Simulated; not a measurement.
A constructed model of the (111) surface of silicon, c(2x8) T4 adatoms (bottom of the slab: one F an atom)

Level of theory: PBE (plane waves to 420 eV, PAW).

Model: 58-atom slab, 10.1 Å thick at the start with caps and adatoms (thin: gaps and levels are the slab's own), 5x3x1 mesh, Fermi-Dirac 0.025 eV, dipole correction, 16 atoms held, the rest relaxed; held to the part of the start's symmetry that mesh and held atoms allow; no spin, no spin-orbit, no U. In PBE it is, or lies within 0.01 eV a 1x1 cell of, the lowest of the 3 structures of its composition computed so far; subsurface sites and larger cells were not tried.

gap of the slab on its k-mesh: 0.45 eV
highest filled level below the top vacuum level: 4.77 eV
energy released by relaxation: 1.65 eV
cost: around 50 core-minutes (rough)
